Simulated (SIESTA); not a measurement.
A user runs SIESTA on the (110) slab of InP (cut from a parent of space group no. 216; 16 atoms in the cell) and asks whether the run is sound. The aim is a self-consistent single point with DFT, GGA PBE, numerical atomic orbitals DZP, PseudoDojo PBE standard norm-conserving potentials (rewritten from UPF to PSML).

Cell that was meant: a = 5.7794 Å, b = 8.1733 Å, c = 16.2621 Å, α = 90.00°, β = 90.00°, γ = 90.00°.

Part of the input:

```

XC.functional                GGA
XC.authors                   PBE
PAO.BasisSize                SZ
PAO.EnergyShift              0.005 Ry
MeshCutoff                   300 Ry
%block kgrid.MonkhorstPack
```

Output (repeated stretches shortened):

```
reinit: Reading from file input.fdf

reinit: System Name: InP
reinit: System Label: InP

   [... lines left out ...]
        0.000000    8.173273    0.000000
        0.000000    0.000000   16.262100

outcell: Cell vector modules (Ang)   :    5.779377    8.173273   16.262100
outcell: Cell angles (23,13,12) (deg):     90.0000     90.0000     90.0000
outcell: Cell volume (Ang**3)        :    768.1635
new_DM -- step:     1
Initializing Density Matrix...

Attempting to read DM from file... Failed...
DM filled with atomic data:

InitMesh: MESH = 64 x 90 x 180 = 1036800
InitMesh: Mesh cutoff (required, used) =   300.000   335.116 Ry

stepf: Fermi-Dirac step function
        iscf     Eharris(eV)        E_KS(eV)     FreeEng(eV)     dDmax    Ef(eV) dHmax(eV)
   scf:    1   -15922.291883   -15951.323302   -15951.324418  1.308893 -4.656611  3.441300
   scf:    2   -15957.735584   -15954.852067   -15954.857175  0.141896 -4.482328  2.145748
   scf:    3   -15956.509938   -15956.274085   -15956.313456  0.186833 -4.235346  0.704307
   scf:    4   -15956.120099   -15956.303286   -15956.329824  0.058184 -4.422974  0.430789
   scf:    5   -15956.049983   -15956.281436   -15956.333072  0.069471 -4.312483  0.532120
   [... lines left out ...]
   scf:    8   -15956.372284   -15956.371847   -15956.411673  0.001309 -4.399761  0.005882
   scf:    9   -15956.371673   -15956.371761   -15956.411683  0.000217 -4.399983  0.002965
   scf:   10   -15956.371735   -15956.371749   -15956.411687  0.000126 -4.400380  0.001295
   scf:   11   -15956.371753   -15956.371751   -15956.411688  0.000062 -4.400563  0.000531
   scf:   12   -15956.371754   -15956.371753   -15956.411688  0.000023 -4.400652  0.000287
   scf:   13   -15956.371760   -15956.371756   -15956.411688  0.000009 -4.400680  0.000187
SCF Convergence by DM+H criterion
max |DM_out - DM_in|         :     0.0000085168
max |H_out - H_in|      (eV) :     0.0001873476
SCF cycle converged after 13 iterations

Using DM_out to compute the final energy and forces

siesta: E_KS(eV) =           -15956.3718

siesta: E_KS - E_eggbox =    -15956.3718

siesta: Atomic forces (eV/Ang):
     1    0.385604    0.000169   -0.125778
     2   -0.155999   -0.000294    0.163393
     3   -0.155999   -0.000294    0.163393
     4    0.385604    0.000169   -0.125778
     5   -0.156455    0.000294   -0.162861
     6    0.385312   -0.000168    0.125258
     7    0.385312   -0.000168    0.125258
     8   -0.156455    0.000294   -0.162862
     9   -0.472590    0.001097   -1.456889
    10    0.242609   -0.001392   -0.349669
   [... lines left out ...]
siesta: FreeEng =    -15956.411688
siesta: Cell volume =        768.163483 Ang**3
   [... lines left out ...]

siesta: Pressure (static):
siesta:                Solid            Molecule  Units
siesta:           0.00030877          0.00022913  Ry/Bohr**3
siesta:           0.02835012          0.02103743  eV/Ang**3
siesta:          45.42190570         33.70568252  kBar

siesta: Electric dipole (a.u.)  =    0.000000    0.000000    0.000026
siesta: Electric dipole (Debye) =    0.000000    0.000000    0.000067
```

Task: Is this run sound? If not, what is wrong?

Result: The run is not sound. The fault is a minimal basis. One orbital a valence shell has little freedom to describe bonding. To fix it, use a double-zeta basis with polarisation or better. The run converged in 13 iterations without an error; against the sound input the largest force goes from 1.313 to 1.532 eV/Å and the gap on the mesh goes from 0.687 to 0.665 eV.

An input that runs soundly differs in these lines (not the only fix; some lines may just follow from the change or write a value another way):
```diff
-PAO.BasisSize                SZ
+PAO.BasisSize                DZP
```

With that input, the run converged in 15 iterations: free energy E − TS -15965.7075 eV; top of the valence band (on the code's own zero) -4.76 eV; gap on the k-point mesh 0.69 eV; pressure averaged over the cell with its vacuum 1.92 GPa; largest force (vector length) 1.313 eV/Å (DFT, GGA PBE, numerical atomic orbitals DZP, PseudoDojo PBE standard norm-conserving potentials (rewritten from UPF to PSML)).

On the sound input: the starting cell comes from a database of computed structures (which also holds hypothetical and non-ambient phases and stackings), without a prior relaxation at this level. The slab is cut from that crystal, and its faces are unrelaxed. Its lattice was rescaled in the plane by a random factor within 2.5 % of one. Spin polarisation is off, though cut faces can carry moments; a gap of a slab can lie between surface states. Values carry the incompleteness of an atom-centred basis. Forces in this geometry exceed 1 eV/Å.
